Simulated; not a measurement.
**Formation energy of HfB2 (P6/mmm) from the elements: levels of theory**

This concerns the formation energy of HfB2 (P6/mmm) from the elements. Reaction: 2 B (R-3m) + Hf (hcp) → HfB2 (P6/mmm). The sign is products less reactants. The value is per atom of the solid.

HfB2 (P6/mmm), 3 atoms in the cell. Conventional cell: a = b = 3.145 Å, c = 3.487 Å, α = β = 90.00°, γ = 120.00°.

Method: PAW, neutral cells at 0 K with nuclei at rest, on structures from PBE. The program runs with its default PAW set. Other levels take these structures, unless marked own geometry. The lattices are those relaxed with PBE, so at other levels the solids can be strained, which adds to the spread. A dispersion term (D3(BJ), or D4 for r2SCAN) was computed beside these levels and is taken off wherever the name lacks it. The runs are scalar-relativistic, without spin-orbit coupling.

| Level | value (eV/atom) |
|---|---|
| PBE | -1.01 |
| PBE+D3(BJ) | -1.08 |
| LDA | -1.10 |
| PBEsol | -1.08 |
| RPBE | ___ |
| r2SCAN+D4 | -1.10 |
| r2SCAN (own geometry) | -1.07 |

Task: Fill in the missing entries.

Result: 
- RPBE, value (eV/atom): -0.98

The levels shown span 0.12 eV/atom, from LDA (-1.10) to RPBE (-0.98).
